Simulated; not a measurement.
Model: rutile TiO2(110), 1x3 cell, 3 trilayers, lowest trilayer fixed; cell 6.5 x 8.9 Å; three cation sites carry F and three O sites H, as after HF; about 9 Å thick over the host's atoms, 18 atoms held. The numbers are results of PBE-D3(BJ) (plane waves to 420 eV, PAW), not measurements. k mesh 2 x 2 x 1. The slab states were run without spin polarisation. No Hubbard U. Slab thickness, cell and mesh are as stated and are not converged limits. Energies are static: no zero-point or thermal part. Each state was relaxed from one prepared geometry.

One BCl3 a cell is brought to rutile TiO2(110) with three F and three H. Relaxed result near the molecule:

```
atom    x (Å)  y (Å)   z (Å)
------  -----  -----  ------
O(0)    6.469  0.059  10.088
O(18)   6.515  2.974  10.056
O(36)   6.465  5.905  10.103
F(54)   3.184  0.019  10.786
F(55)   3.528  3.015  10.835
F(56)   3.103  5.978  10.761
H(57)   6.008  0.236  10.940
H(58)   6.341  2.849  11.019
H(59)   6.011  5.713  10.960
B(a0)   3.965  3.042  12.249
Cl(a1)  2.491  2.902  13.267
Cl(a2)  4.945  4.601  12.574
Cl(a3)  5.179  1.613  12.511
```

Q: What is the energy change on arrival against the free BCl3 and the slab before, and how much of it is dispersion?

A: -0.49 eV (negative: bound); the D3 term gives -0.57 eV of it. Bonds to the surface: F(55)-B(a0) 1.48 Å. A bond of the molecule or of the site has already stretched, broken or formed on arrival.
